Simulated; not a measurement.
Starting geometry of a relaxation of a model of amorphous Zr20O42Si, as a machine-learned potential (CHGNet) left it. It is a model cell: composition and starting density were chosen by hand, and all elements were melted together.

```xyz
63
Lattice="9.3430 0.0000 0.0000 0.0000 9.3430 0.0000 0.0000 0.0000 9.3430" Properties=species:S:1:pos:R:3 pbc="T T T"
Zr     4.1604     3.2764     4.3396
Zr     6.2468     9.0288     7.4367
Zr     6.0581     5.7366     0.5281
Zr     6.3305     5.4011     5.9808
Zr     9.2465     1.1756     7.0785
Zr     2.7767     6.2721     4.6056
Zr     8.3851     0.1594     1.3828
Zr     2.5985     8.8278     2.4174
Zr     8.9032     5.8436     2.8262
Zr     0.4496     4.5145     5.9795
Zr     2.7566     1.1565     9.0189
Zr     7.1305     1.8040     4.6682
Zr     3.5298     0.2296     5.7702
Zr     9.2158     3.3428     0.3420
Zr     3.8165     3.9860     7.6670
Zr     2.9573     4.7345     1.6058
Zr     2.4878     7.1612     8.1580
Zr     6.0578     7.9062     3.7847
Zr     5.6211     1.9940     1.1799
Zr     1.0719     2.4350     3.5295
O      0.5151     6.8240     8.6115
O      2.1788     3.2899     9.2453
O      7.2827     0.1266     3.2195
O      0.7046     6.1278     4.6124
O      3.8622     2.4437     6.2332
O      8.7579     3.6574     4.2784
O      5.5421     2.1348     3.2190
O      4.4816     2.2364     8.7471
O      4.2178     8.9503     7.8196
O      9.1470     3.2794     7.5598
O      7.2198     6.1797     4.0028
O      6.1882     3.5808     5.0902
O      7.0163     7.1839     8.5601
O      2.1538     6.6642     2.4736
O      7.1912     1.4530     6.7869
O      8.7553     7.5826     1.9385
O      2.5902     7.6861     6.1657
O      5.6988     7.1217     1.9176
O      5.0838     4.0392     1.1704
O      4.2235     5.1303     5.7962
O      8.4984     8.5400     7.0917
O      0.8379     4.2002     2.0171
O      5.7631     4.7407     7.8729
O      9.2434     1.3254     5.0227
O      4.0165     5.1303     3.3509
O      8.2926     5.8227     6.7474
O      2.9616     2.9168     2.5666
O      2.2598     8.5437     0.3434
O      3.9008     8.0363     3.9775
O      7.8415     2.2964     1.4848
O      7.9100     4.9709     0.9748
O      3.9885     0.6275     1.4446
O      5.5595     0.3838     5.3048
O      2.5816     0.9714     4.1605
O      3.6904     5.8356     9.1985
O      1.9494     0.8094     7.1320
O      6.7035     0.4186     0.0929
O      2.0661     5.1894     7.1187
O      0.2889     1.2492     9.2030
O      0.8628     0.6746     2.3351
O      2.0311     3.7860     4.8087
O      5.9731     7.4041     5.9530
Si     8.4870     7.0607     7.8174
```

Computed with PBE, scalar-relativistic without spin-orbit coupling (plane waves to 420 eV, PAW). Sampling: the zone centre alone; Fermi-Dirac width 0.02 eV; no spin polarisation. The cell may change its shape at fixed volume.

Neighbours within Zr-Zr 3.41 Å, Zr-O 2.66 Å, Zr-Si 2.93 Å, O-O 1.58 Å, O-Si 2.12 Å, Si-Si 2.60 Å count as bonded. Two cations that share two anions don't count as bonded, nor two that share one unless they lie closer than Zr-Zr 3.32 Å, Zr-Si 2.85 Å, Si-Si 2.38 Å.

Q: What does the relaxation do?

A: The energy falls by 16 meV/atom in 24 steps, and the largest force component goes from 0.60 to 0.024 eV/Å. The run converged. Stress components of up to 0.0 GPa stay. Mean coordination at one set of cut-offs (metal atoms count anions alone where O, N, F or Cl are present): Zr 6.45 to 6.30, O 3.17 to 3.10, Si 4.00 to 4.00.

Q: How do the atoms move (Å, apart from the cell's own change and a common shift)?

A: 
| atom | dx | dy | dz |
|---|---|---|---|
| O50 | 0.93 | -0.03 | 0.66 |
| O57 | 0.20 | 0.45 | 0.41 |
| O51 | -0.01 | -0.26 | -0.32 |
| Zr9 | 0.26 | 0.06 | 0.27 |
| O55 | -0.35 | -0.11 | -0.04 |
| O26 | 0.08 | 0.33 | -0.05 |
| O44 | 0.06 | 0.32 | 0.05 |
| Zr17 | -0.28 | -0.12 | 0.01 |
| O60 | 0.17 | -0.22 | 0.11 |
| O29 | 0.06 | 0.26 | -0.08 |
| O24 | 0.01 | 0.15 | 0.24 |
| O21 | -0.25 | 0.10 | -0.07 |
| Zr2 | -0.07 | 0.00 | -0.26 |
| Zr19 | -0.26 | 0.03 | -0.02 |
| O41 | -0.08 | -0.03 | -0.24 |
| O42 | 0.10 | 0.21 | -0.09 |
| O22 | -0.08 | -0.15 | -0.14 |
| O33 | -0.12 | 0.16 | -0.06 |
| Zr7 | 0.15 | -0.02 | 0.14 |
| Si63 | -0.15 | 0.03 | -0.14 |
| Zr3 | 0.18 | -0.08 | -0.07 |
| Zr6 | -0.01 | -0.09 | 0.18 |
| O34 | -0.03 | -0.01 | 0.20 |
| Zr14 | 0.17 | -0.07 | 0.03 |
| O37 | 0.13 | -0.05 | 0.13 |
| O46 | -0.15 | -0.11 | 0.01 |
| Zr16 | 0.08 | 0.09 | 0.11 |
| O43 | -0.12 | 0.11 | 0.00 |
| O56 | -0.07 | -0.13 | -0.02 |
| O59 | -0.06 | -0.13 | -0.03 |
| O23 | 0.07 | -0.04 | 0.12 |
| Zr20 | -0.02 | 0.02 | -0.14 |
| Zr11 | 0.03 | -0.10 | -0.10 |
| O61 | -0.02 | 0.10 | -0.10 |
| O52 | -0.04 | -0.05 | -0.12 |
| O58 | -0.12 | -0.02 | -0.07 |
| Zr8 | 0.10 | -0.09 | 0.02 |
| Zr18 | 0.01 | -0.08 | -0.11 |
| O39 | -0.02 | 0.13 | -0.01 |
| O62 | -0.12 | -0.01 | -0.05 |
| O25 | -0.13 | -0.01 | -0.03 |
| Zr10 | -0.07 | -0.10 | 0.00 |
| O54 | 0.09 | 0.06 | -0.03 |
| O30 | 0.05 | -0.09 | 0.02 |
| O47 | 0.04 | 0.01 | -0.10 |
| O28 | -0.06 | 0.08 | -0.02 |
| O48 | 0.01 | -0.10 | -0.01 |
| O36 | -0.03 | -0.08 | 0.03 |
| O40 | -0.01 | -0.08 | 0.04 |
| Zr15 | -0.09 | 0.00 | 0.01 |
| Zr4 | -0.07 | -0.02 | -0.03 |
| Zr13 | -0.03 | -0.02 | -0.07 |
| O45 | 0.03 | 0.02 | 0.07 |
| Zr1 | -0.05 | -0.04 | -0.03 |
| O35 | 0.01 | -0.03 | -0.06 |
| O38 | 0.00 | -0.03 | -0.05 |
| O32 | -0.03 | -0.05 | -0.02 |
| O53 | -0.01 | 0.02 | -0.05 |
| Zr5 | -0.01 | -0.06 | -0.01 |
| O27 | 0.01 | -0.02 | -0.04 |
| Zr12 | -0.02 | -0.01 | -0.03 |
| O49 | 0.01 | -0.02 | 0.03 |
| O31 | 0.00 | 0.01 | 0.02 |
